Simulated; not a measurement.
CdS, element substitutions

The parent structure is CdS in the wurtzite structure (space group P6_3mc, No. 186; a = 4.164 Å, c = 6.769 Å).

Each row replaces one element on all its sites; cell and atoms are relaxed.

Method: r2SCAN/PAW, no spin-orbit coupling, earlier PAW set.

```
variant     density         space group  shortest interatomic distance
-------  ----------  ------------------  -----------------------------
base     4.72 g/cm³    P6_3mc (No. 186)                        2.545 Å
S → P    4.89 g/cm³    P6_3mc (No. 186)                        2.497 Å
S → Pd   7.50 g/cm³  P6_3/mmc (No. 194)                        2.650 Å
Cd → Cu  4.61 g/cm³    P6_3mc (No. 186)                        2.233 Å
S → Si   4.68 g/cm³  P6_3/mmc (No. 194)                        2.635 Å
```

No phonon test of stability was made. As relaxed here, CdP, CdPd, CuS and CdSi are hypothetical phases, not in the database extracts checked. All final runs are without spin polarisation. CdPd and CdSi left the wurtzite structure on relaxing: their cells shortened strongly along c, and the symmetry rose to P6_3/mmc. CdP kept the wurtzite structure, with four unlike neighbours around each atom, but its cell lengthened along c and shrank along a.
